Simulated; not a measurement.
B vacancy + Si on the B site in zinc-blende BP: one set of geometries, relaxed with PBE, evaluated (PAW, plane waves to 420 eV, 500 eV under r2SCAN) with PBE, r2SCAN.

Cell and caveats: 64-site cell; 2×2×2 shifted k-points; start: the B site; B 3.22 Å away; charged states image-corrected; finite-size errors of tenths of an eV; relaxed from one start, so a lower configuration may exist; flagged in the runs: a doubtful potential alignment, a strain field that reaches the edge of the cell. With r2SCAN no spin-polarised start was tried for the neutral defect, so a magnetic state may lie lower; its formation energy and the 0/−1 level are open to that extent.

```tsv
quantity	PBE	r2SCAN
host gap (eV)	1.25	1.42
ε(0/−1) above the VBM (eV)	0.76	not settled
neutral formation energy against alpha boron, silicon (eV)	5.07	5.48
largest moment on one atom at charge −1 (μB)	0.10	0.12
```

PBE narrows the gap by 0.17 eV against r2SCAN, the highest level run.

The program is a code for electronic structure.
